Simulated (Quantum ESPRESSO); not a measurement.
Output of a Quantum ESPRESSO run (abridged):

```
     Message from routine setup:
     using ibrav=0 with symmetry is DISCOURAGED, use correct ibrav instead
     G-vector sticks info
     --------------------
     sticks:   dense  smooth     PW     G-vecs:    dense   smooth      PW
     Sum        1225    1225    349                32423    32423    4945

     bravais-lattice index     =            0
     lattice parameter (alat)  =       7.4191  a.u.
     unit-cell volume          =     408.3640 (a.u.)^3
     number of atoms/cell      =            4
     number of atomic types    =            2
     number of electrons       =        63.00
     number of Kohn-Sham states=           38
     kinetic-energy cutoff     =      70.0000  Ry
     charge density cutoff     =     280.0000  Ry
     scf convergence threshold =      1.0E-10
     mixing beta               =       0.3000
     number of iterations used =            8  plain     mixing
     Exchange-correlation= PBESOL
                           (   1   4  10   8   0   0   0)

     crystal axes: (cart. coord. in units of alat)
               a(1) = (   1.000000   0.000000   0.000000 )
               a(2) = (   0.000000   1.000000   0.000000 )
               a(3) = (   0.000000   0.000000   1.000000 )

     reciprocal axes: (cart. coord. in units 2 pi/alat)
               b(1) = (  1.000000  0.000000  0.000000 )
               b(2) = (  0.000000  1.000000  0.000000 )
               b(3) = (  0.000000  0.000000  1.000000 )

     ./Ir.upf
     Pseudo is Norm-conserving + core correction, Zval = 17.0
     Using radial grid of 1304 points,  8 beta functions with:

     ./Hf.upf
     Pseudo is Norm-conserving + core correction, Zval = 12.0
     Using radial grid of 1656 points,  8 beta functions with:

     atomic species   valence    mass     pseudopotential
     Ir               17.00   192.21700     Ir( 1.00)
     Hf               12.00   178.49000     Hf( 1.00)

     48 Sym. Ops., with inversion, found

   Cartesian axes

     site n.     atom                  positions (alat units)
         1        Ir     tau(   1) = (   0.0000000   0.5000000   0.5000000  )
         2        Ir     tau(   2) = (   0.5000000   0.0000000   0.5000000  )
         3        Ir     tau(   3) = (   0.5000000   0.5000000   0.0000000  )
         4        Hf     tau(   4) = (   0.0000000   0.0000000   0.0000000  )

     number of k points=    20  Methfessel-Paxton smearing, width (Ry)=  0.0200
                       cart. coord. in units 2pi/alat
        k(    1) = (   0.0000000   0.0000000   0.0000000), wk =   0.0058309
        k(    2) = (   0.0000000   0.0000000   0.1428571), wk =   0.0349854
        k(    3) = (   0.0000000   0.0000000   0.2857143), wk =   0.0349854
   [... 17 lines left out ...]

     Dense  grid:    32423 G-vectors     FFT dimensions: (  40,  40,  40)

     Initial potential from superposition of free atoms

     starting charge      62.9979, renormalised to      63.0000

     Self-consistent Calculation

     iteration #  1     ecut=    70.00 Ry     beta= 0.30
     Davidson diagonalization with overlap
     ethr =  1.00E-02,  avg # of iterations =  3.0

     Threshold (ethr) on eigenvalues was too large:
     Diagonalizing with lowered threshold

     Davidson diagonalization with overlap
     ethr =  1.07E-04,  avg # of iterations =  4.4

     total energy              =    -802.19393836 Ry
     estimated scf accuracy    <       0.08898929 Ry

     iteration #  2     ecut=    70.00 Ry     beta= 0.30
     Davidson diagonalization with overlap
     ethr =  1.41E-04,  avg # of iterations =  1.1

     total energy              =    -802.18984394 Ry
     estimated scf accuracy    <       0.02505432 Ry

     iteration #  3     ecut=    70.00 Ry     beta= 0.30
     Davidson diagonalization with overlap
     ethr =  3.98E-05,  avg # of iterations =  2.4

     total energy              =    -802.19127851 Ry
     estimated scf accuracy    <       0.00420387 Ry

   [... 6 blocks of this kind left out ...]

     iteration # 10     ecut=    70.00 Ry     beta= 0.30
     Davidson diagonalization with overlap
     ethr =  7.25E-12,  avg # of iterations =  4.1

     total energy              =    -802.19163733 Ry
     estimated scf accuracy    <          2.9E-10 Ry

     iteration # 11     ecut=    70.00 Ry     beta= 0.30
     Davidson diagonalization with overlap
     ethr =  4.64E-13,  avg # of iterations =  2.5

     End of self-consistent calculation

          k = 0.0000 0.0000 0.0000 (  3959 PWs)   bands (ev):

   -69.3504 -69.3023 -69.3023 -38.2637 -26.3253 -26.3253 -26.3253 -26.0424
   -26.0424 -26.0424 -25.9035 -25.9035 -25.9035  -6.9984  -6.9984  -6.9984
    13.1717  16.3481  16.3798  16.3798  16.9815  16.9815  16.9815  20.4849
    20.4849  20.4849  22.7763  22.7763  24.0974  24.6700  24.6700  24.6700
    25.6540  25.6540  25.6540  27.5985  27.5985  29.5846

          k = 0.0000 0.0000 0.1429 (  4004 PWs)   bands (ev):

   -69.3483 -69.3044 -69.3023 -38.2638 -26.3135 -26.3135 -26.3051 -26.0461
   -26.0461 -26.0436 -25.9251 -25.9119 -25.9119  -7.0174  -7.0021  -7.0021
    13.4764  16.4921  16.5821  16.6244  17.0998  17.1836  17.1836  20.2777
    20.6161  20.6161  22.5084  22.8091  23.3842  23.3842  23.7934  24.3374
    24.6710  26.2509  26.2509  27.3884  27.6141  29.5279

   [... 18 blocks of this kind left out ...]

     the Fermi energy is    22.7491 ev

!    total energy              =    -802.19163733 Ry
     estimated scf accuracy    <          8.6E-11 Ry
     smearing contrib. (-TS)   =       0.00028883 Ry
     internal energy E=F+TS    =    -802.19192616 Ry

     The total energy is F=E-TS. E is the sum of the following terms:
     one-electron contribution =    -134.57428781 Ry
     hartree contribution      =     108.51282531 Ry
     xc contribution           =    -157.23757252 Ry
     ewald contribution        =    -618.89289113 Ry

     convergence has been achieved in  11 iterations

     Forces acting on atoms (cartesian axes, Ry/au):

     atom    1 type  1   force =     0.00000000    0.00000000    0.00000000
   [... zero for the other atoms too ...]

     Total force =     0.000000     Total SCF correction =     0.000000

          total   stress  (Ry/bohr**3)                   (kbar)     P=      -11.38
  -0.00007739   0.00000000   0.00000000          -11.38        0.00        0.00
   0.00000000  -0.00007739   0.00000000            0.00      -11.38        0.00
   0.00000000   0.00000000  -0.00007739            0.00        0.00      -11.38

   JOB DONE.
```

### Question
Write an input that gives this output.

### Answer
Other spellings and defaults could give the same log, and not every line can be read from it. The input that was run (DFT, PBEsol, plane waves, PseudoDojo standard norm-conserving (PBESOL) pseudopotentials):

```fortran
&CONTROL
 calculation = 'scf',
 prefix = 'HfIr3',
 outdir = './work',
 pseudo_dir = './',
 tprnfor = .true.,
 tstress = .true.,
/
&SYSTEM
 ibrav = 0,
 celldm(1) = 7.4190647653,
 nat = 4,
 ntyp = 2,
 ecutwfc = 70,
 occupations = 'smearing',
 smearing = 'mp',
 degauss = 0.019992,
/
&ELECTRONS
 conv_thr = 1e-10,
 mixing_beta = 0.3,
/
ATOMIC_SPECIES
Ir   192.2170  Ir.upf
Hf   178.4900  Hf.upf
CELL_PARAMETERS {alat}
   1.0000000000     0.0000000000     0.0000000000
   0.0000000000     1.0000000000     0.0000000000
   0.0000000000     0.0000000000     1.0000000000
ATOMIC_POSITIONS {alat}
Ir    0.0000000000    0.5000000000    0.5000000000
Ir    0.5000000000    0.0000000000    0.5000000000
Ir    0.5000000000    0.5000000000    0.0000000000
Hf    0.0000000000    0.0000000000    0.0000000000
K_POINTS {automatic}
7 7 7  0 0 0
```

The starting cell comes from a database of published, mostly measured structures (it also holds non-ambient and calculated ones), without a prior relaxation at this level. Spin polarisation is off.
